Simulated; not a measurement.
Cell of (GaP)5/(GaAs)1 wurtzite (10-10) superlattice on GaAs (GaP and GaAs held in this type, which need not be the stable form), with its geometry taken from a PBE run:

```yaml
crystal:
  lattice:
    - [4.05029, 0.00000, 0.00000]
    - [0.00000, 6.67414, 0.00000]
    - [0.00000, 0.00000, 19.98260]
  atoms:
    - { symbol: Ga, position: [0.00000, 0.00580, 0.99994] }
    - { symbol: P, position: [0.00000, 0.37441, 0.00111] }
    - { symbol: Ga, position: [0.50000, 0.50372, 0.05399] }
    - { symbol: P, position: [0.50000, 0.87498, 0.05219] }
    - { symbol: Ga, position: [0.50000, 0.00311, 0.16408] }
    - { symbol: P, position: [0.50000, 0.37497, 0.16595] }
    - { symbol: Ga, position: [0.00000, 0.50328, 0.21908] }
    - { symbol: P, position: [0.00000, 0.87494, 0.21712] }
    - { symbol: Ga, position: [0.00000, 0.00327, 0.32901] }
    - { symbol: P, position: [0.00000, 0.37501, 0.33102] }
    - { symbol: Ga, position: [0.50000, 0.50327, 0.38408] }
    - { symbol: P, position: [0.50000, 0.87501, 0.38207] }
    - { symbol: Ga, position: [0.50000, 0.00328, 0.49401] }
    - { symbol: P, position: [0.50000, 0.37494, 0.49597] }
    - { symbol: Ga, position: [0.00000, 0.50311, 0.54901] }
    - { symbol: P, position: [0.00000, 0.87497, 0.54714] }
    - { symbol: Ga, position: [0.00000, 0.00372, 0.65910] }
    - { symbol: P, position: [0.00000, 0.37498, 0.66090] }
    - { symbol: Ga, position: [0.50000, 0.50580, 0.71315] }
    - { symbol: P, position: [0.50000, 0.87441, 0.71197] }
    - { symbol: Ga, position: [0.50000, 0.99277, 0.82486] }
    - { symbol: As, position: [0.50000, 0.36973, 0.82901] }
    - { symbol: Ga, position: [0.00000, 0.49277, 0.88823] }
    - { symbol: As, position: [0.00000, 0.86973, 0.88408] }
```

These are HSE06 (plane waves to 420 eV, PAW) values and carry that method's errors. No spin–orbit coupling. Its k-point mesh 4×3×1, Fermi–Dirac width 0.01 eV.

Give the plane-averaged electrostatic potential energy of an electron along the normal (the smooth PAW potential), about its mean over the cell. Near the atoms its depth and shape depend on the PAW set, so the difference between the GaP and GaAs layers' wells is no physical band offset.


```
z (Å) | V (eV)
    0.000 | #### -2.91
    0.296 | # -3.77
    0.444 |  -4.05
    0.740 | # -3.87
    0.888 | ## -3.51
    1.184 | ###### -2.40
    1.332 | ######### -1.40
    1.628 | ################## 1.49
    1.776 | ####################### 2.97
    2.072 | ############################# 4.74
    2.220 | ############################## 4.86
    2.516 | ######################### 3.54
    2.664 | ##################### 2.19
    2.960 | ########### -0.81
    3.108 | ####### -1.96
    3.404 | ### -3.26
    3.552 | # -3.64
    3.849 |  -4.03
    3.997 | # -3.86
    4.293 | ### -3.14
    4.441 | ##### -2.57
    4.737 | ############ -0.43
    4.885 | ################# 1.08
    5.181 | ########################## 3.85
    5.329 | ############################# 4.63
    5.625 | ############################# 4.62
    5.773 | ########################## 3.85
    6.069 | ################# 1.07
    6.217 | ############ -0.43
    6.513 | ##### -2.58
    6.661 | ### -3.15
    6.957 | # -3.87
    7.105 |  -4.04
    7.401 | # -3.64
    7.549 | ### -3.26
    7.845 | ####### -1.95
    7.993 | ########### -0.80
    8.289 | ##################### 2.20
    8.437 | ######################### 3.55
    8.733 | ############################## 4.86
    8.881 | ############################# 4.74
    9.177 | ####################### 2.97
    9.325 | ################## 1.49
    9.621 | ######### -1.38
    9.769 | ###### -2.37
   10.065 | ## -3.44
   10.213 | # -3.79
   10.509 |  -3.98
   10.657 | # -3.73
   10.953 | #### -2.92
   11.101 | ###### -2.21
   11.397 | ############## 0.23
   11.546 | ################### 1.78
   11.842 | ############################ 4.27
   11.990 | ############################# 4.80
   12.286 | ############################ 4.33
   12.434 | ######################## 3.32
   12.730 | ############### 0.35
   12.878 | ########## -1.07
   13.174 | #### -2.91
   13.322 | ## -3.40
   13.618 |  -4.05
   13.766 |  -4.08
   14.062 | ## -3.50
   14.210 | ### -3.06
   14.506 | ######### -1.42
   14.654 | ############# -0.09
   14.950 | ####################### 2.97
   15.098 | ########################### 4.15
   15.394 | ############################## 4.98
   15.542 | ############################# 4.65
   15.838 | ###################### 2.62
   15.986 | ################### 1.68
   16.282 | ################ 0.88
   16.430 | ################ 0.71
   16.726 | ############# -0.17
   16.874 | ########## -1.05
   17.170 | ####### -1.89
   17.318 | ######### -1.28
   17.614 | ############## 0.29
   17.762 | ################ 0.65
   18.058 | ################# 1.04
   18.206 | ################## 1.50
   18.502 | ######################### 3.46
   18.650 | ############################ 4.46
   18.946 | ############################## 4.91
   19.094 | ############################ 4.38
   19.391 | #################### 1.88
   19.539 | ############### 0.31
   19.835 | ###### -2.18
```
